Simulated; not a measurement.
# Lattice parameter c of SiTe2 (model structure, started from the CdCl2 type, R-3m, No. 166, 3 atoms in the primitive cell; c is that of the hexagonal cell, which spans three layers) at several levels of theory

No measured value is used here.

```csv
level (code),value (Å)
LDA,[?]
PBE,22.817
PBEsol,[?]
PBE-D3(BJ),18.277
r²SCAN,21.419
r²SCAN+rVV10,20.509
```

Fill in the missing entries.


- LDA, value (Å): 18.045
- PBEsol, value (Å): 20.419

Cutoffs differ between the levels. The program's density-functional and Hartree–Fock values are scalar-relativistic unless marked +SOC, with PAW data made under PBE.

A model structure was made by putting elements into a prototype or built by hand; it is no filed structure, need not be a known phase, and can be a saddle point held by its symmetry.
